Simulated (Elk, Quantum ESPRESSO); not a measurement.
## Equation of state of diamond-structure Sn (space group 227): energy against volume (Elk, LDA)

```
Sn
1.0
    0.00000     3.11831     3.11831
    3.11831     0.00000     3.11831
    3.11831     3.11831     0.00000
Sn
2
Cartesian
  3.11831   3.11831   3.11831
  4.67747   4.67747   4.67747
```

Method of the run: LDA (PW92), all-electron FP-LAPW, Elk's shipped species files, APW+lo basis with extra local orbitals (Elk 10.2.4). Settings: xctype = 3; rgkmax = 9.12; stype = 3; swidth = 0.000367493 Ha; ngridk = 9 9 9; tforce = true; gmaxvr = 18 1/bohr; lmaxapw = 10; lmaxo = 8; nxlo = 2; lorbcnd = true; lradstp = 2; nrmtscf = 2; rmtscf = 0.92; lmaxi = 4; sphere radii = {Sn: 2.392} bohr. The cell above is the first row's. The rows scale it uniformly. In all rows fractional positions and the k mesh are held. E is the free energy at the stated smearing, counted from the lowest row.

| V (Å^3/atom) | E (meV/atom) |
|---|---|
| 30.3220 | ? |
| 30.9812 | 45.95 |
| 31.6404 | 26.95 |
| 32.2996 | 13.47 |
| 32.9587 | 4.68 |
| 33.6179 | 0.29 |
| 34.2771 | 0.00 |
| 34.9363 | 2.53 |
| 35.5954 | 8.41 |

Q: Using the third-order Birch-Murnaghan form, a cubic in V^(-2/3), estimate the missing E at V = 30.3220 from the other rows, showing the fit.

A: With u = V^(-2/3) - 0.0967, the rows have u = 0.0046759, 0.0032629, 0.0018981, 0.0005792, -0.0006967, -0.0019315, -0.0031274, -0.0042861. Least squares gives E = 2.282 + 3558.8·u + 1198347·u² + 8209076·u³. Residuals (row less fit): -0.013, 0.013, 0.060, -0.067, -0.091, 0.180, -0.092, 0.013; standard error 0.120 (degrees of freedom: 4). Its minimum lies at u = -0.0015083, so V0 = (0.0951917)^(-3/2) = 34.05. There d²E/du² = 2322000 and d³E/du³ = 4.925e7, so B0 = (4/9) × 34.05^(-7/3) × 2322000 × 0.160218 = 44.0 GPa (the last factor turns the table's units into GPa), and B0' = 4 + (2/3) × 0.0951917 × (4.925e7)/2322000 = 5.3. At the withheld row, u = 0.0061399, so E = 2.282 + 3558.8 × 0.0061399 + 1198347 × 0.0061399² + 8209076 × 0.0061399³ = 71.209 meV/atom. The calculation gives 70.63 meV/atom, 0.579 meV/atom below the prediction (0.8 % of the range of E in the table). The row lies outside the fitted rows, so this is an extrapolation. From the scatter of the fitted rows alone, a prediction at this place has a standard error of 0.356 meV/atom, so the miss is 1.6 times that.

Carrying the step between the two nearest rows on in a straight line would have given 64.95, off by 5.68; series whose last step already gives the withheld value aren't shown. The scan was laid around a cell of about the measured size, scaled by a guess for this functional. This is grey tin, the low-temperature phase. The runs keep the symmetry of the cell, so they don't test it for distortions. A plane-wave scan with LDA in another parametrization (PZ; Quantum ESPRESSO, GBRV ultrasoft pseudopotentials) gives V0 = 33.86 Å^3/atom and B0 = 44.1 GPa; a Birch-Murnaghan fit to all rows here lies 0.6 % from it in V0 and 1 % in B0; the two also differ in basis and in the treatment of the core (all-electron against pseudopotentials), and may differ in mesh. Values depend on the basis (sphere radii, cutoffs, local orbitals), which need not be converged. Sphere radii are the same in all rows. Cutoffs and mesh are single choices, not tested for convergence of this quantity. Series with a scatter that would blur these digits, or in which a gap closes, are not shown. Nor are scans whose minimum lies at an end fitted in this form.
